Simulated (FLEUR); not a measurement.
Input and output of a self-consistent single point for KF (Fm-3m, 2 atoms in the cell) (FLEUR).

Level of theory: PBEsol, all-electron FLAPW (FLEUR), scalar-relativistic valence run with FLEUR.

```
KF
1.0
    0.00000     2.65627     2.65627
    2.65627     0.00000     2.65627
    2.65627     2.65627     0.00000
K F
1 1
Direct
  0.00000   0.00000   0.00000
  0.50000   0.50000   0.50000
```

Reference input (self-consistent single point, DFT, PBE, all-electron FLAPW (FLEUR), scalar-relativistic valence): Kmax = 3.8 1/bohr; GmaxXC = 11.4 1/bohr; xcFunctional = pbe; jspins = 1; l_soc = F; mode = hist; fermiSmearingEnergy = 0.0001 Htr; mesh (inpgen div1-3) = 6 6 6; inpgen gamma flag = true; Gmax = 11.4 1/bohr; numbands = 0; maxIterBroyd = 99. This run's input differs from it in these lines:

```diff
@@ -14,2 +14,3 @@
 &comp jspins=1 /
+&exco xctyp='PBEs' /
 &kpt div1=6 div2=6 div3=6 gamma=t /
@@ -26,3 +27,3 @@
       <coreElectrons ctail="T" frcor="F" kcrel="0" coretail_lmax="0"/>
-      <xcFunctional name="pbe" relativisticCorrections="F"/>
+      <xcFunctional name="PBEs" relativisticCorrections="F"/>
       <magnetism jspins="1"/>
```

Output (repeated stretches shortened):

```
 Iteration:     1   Distance:      12.92766468 me/bohr^3
 Iteration:     2   Distance:      10.93678875 me/bohr^3
 Iteration:     3   Distance:       4.17082101 me/bohr^3
 Iteration:     4   Distance:       6.64183151 me/bohr^3
 Iteration:     5   Distance:       2.33719275 me/bohr^3
   [... 6 lines left out ...]
 Iteration:    12   Distance:       0.00033475 me/bohr^3
 Iteration:    13   Distance:       0.00038141 me/bohr^3
 Iteration:    14   Distance:       0.00001647 me/bohr^3
 Iteration:    15   Distance:       0.00000974 me/bohr^3
 Run finished successfully
 Stop message:
   Structural relaxation: Done

[file out, last iteration]
             iter=     16
[...]
          total density-effective poten   -1.1013506076E+03
          total charge density-energy d   -4.2779755702E+01
 Updated energy parameters for spin:           1
[...]
 fermi energy and band-weighting factors:

[...]
FERMIE:
          first approx. to ef    (T=0)  :  -0.031331 htr   (energy of the highest occ. eigenvalue)
          number of occ. states  (T=0)  :        128
          first approx. to seigv (T=0)  :  -5.873788 htr
          sum of weights of occ. states :   8.000000
          sum of semicore charge        :   0.000000 e
FERHIS:  Fermi-Energy by histogram:
          bandgap                     :   0.231146 htr
   [... lines left out ...]
          charge neutrality (T=0)     :   0.000000    (zero if the highest occ. eigenvalue is "entirely" occupied)
 Direct bandgap for spin            1 :   0.23114569393517231       Htr
 ---->    free energy=                      -701.0389180843 htr
   [... lines left out ...]
      extrapolation for T->0
 ---->    total electron energy=            -701.0389180843 htr
 ***** TOTAL FORCES ON ATOMS *****
 TOTAL FORCE FOR ATOM TYPE=  1  X=  0.000   Y=  0.000   Z=  0.000
                       FX_TOT= 0.000000 FY_TOT= 0.000000 FZ_TOT= 0.000000
 TOTAL FORCE FOR ATOM TYPE=  2  X=  5.020   Y=  5.020   Z=  5.020
                       FX_TOT= 0.000000 FY_TOT= 0.000000 FZ_TOT= 0.000000
 Structural relaxation: Done
```

The run converged in 15 iterations. FLEUR gives forces in its relaxation mode, with a further iteration, so its stop message speaks of a relaxation. Against the reference run the gap on the mesh goes from 6.433 to 6.290 eV.

The starting cell comes from a database of computed structures (which also holds hypothetical and non-ambient phases and stackings), without a prior relaxation at this level. Its lattice was rescaled by a random factor within 2.5 % of one. Values depend on the basis (sphere radii, cutoffs, local orbitals), which need not be converged.
